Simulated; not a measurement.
**How far PBE and r2SCAN part for MgO, Be on a Mg site**

Base system: a 16-atom supercell of MgO in the rock salt structure (space group Fm-3m, No. 225; a = 4.2537 Å) at its relaxed geometry.

(Cell as relaxed with PBE.)

Levels (PAW): PBE (420 eV, no SOC); r2SCAN (500 eV, no spin-orbit coupling).

Each level relaxes its own structure.

The change: a neutral Be on a Mg site, atoms relaxed at fixed cell, starting from a slightly rattled geometry.

```csv
quantity,PBE,r2SCAN
pressure,-1.6 GPa,(withheld)
largest displacement of a host atom from its site in the perfect cell,0.19 Å,(withheld)
shift of the substituted atom off its lattice site,0.74 Å,(withheld)
```

**Question.** Given the PBE results, estimate those of r2SCAN.

**Answer.** 
- pressure, r2SCAN: -2.1 GPa
- largest displacement of a host atom from its site in the perfect cell, r2SCAN: 0.18 Å
- shift of the substituted atom off its lattice site, r2SCAN: 0.70 Å

PBE's pressure lies 0.5 GPa above r2SCAN's. Neither level is exact; r2SCAN is the comparison here, not a measurement.

The magnetic state is the one reached from the starting moments; the real material's order can differ, and small cells can't hold many antiferromagnetic ones. In so small a cell the defect repeats every few ångströms: this is an ordered compound, not a dilute defect. Seeded moments were not kept for Be on a Mg site.
